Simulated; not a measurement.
Take TaS$_{2}$ in the CdI2 type structure (space group P-3m1, No. 164; a = 3.329 Å, c = 5.786 Å; layered, stacked along the Cartesian z axis) as the base.

(Cell as relaxed with PBE-D3(BJ).)

Levels (PAW, earlier PAW set): PBE-D3(BJ) (420 eV, no spin-orbit coupling); r2SCAN+rVV10 (500 eV, scalar-relativistic without spin-orbit coupling).

Each level relaxes its own structure.

| base | PBE-D3(BJ) | r2SCAN+rVV10 |
|---|---|---|
| volume per atom | 18.52 Å³ | 19.49 Å³ |
| lattice parameter a | 3.329 Å | 3.367 Å |
| band gap | zero | zero |

Modification: a hydrostatic pressure of 30 GPa.

```csv
quantity,PBE-D3(BJ),r2SCAN+rVV10
shortest interatomic distance,2.387 Å,2.387 Å
c/a ratio,1.656,1.647
```

PBE-D3(BJ)'s c/a ratio lies 0.009 above r2SCAN+rVV10's; the two agree on the shortest interatomic distance. Neither level is exact; r2SCAN+rVV10 is the comparison here, not a measurement.

Load acts through the strain it causes; cell and atoms are relaxed under it. Whether these cells are dynamically stable was not tested. Competing high-pressure phases were not computed. The final runs are not spin-polarised. An odd electron count without spin: TaS2.
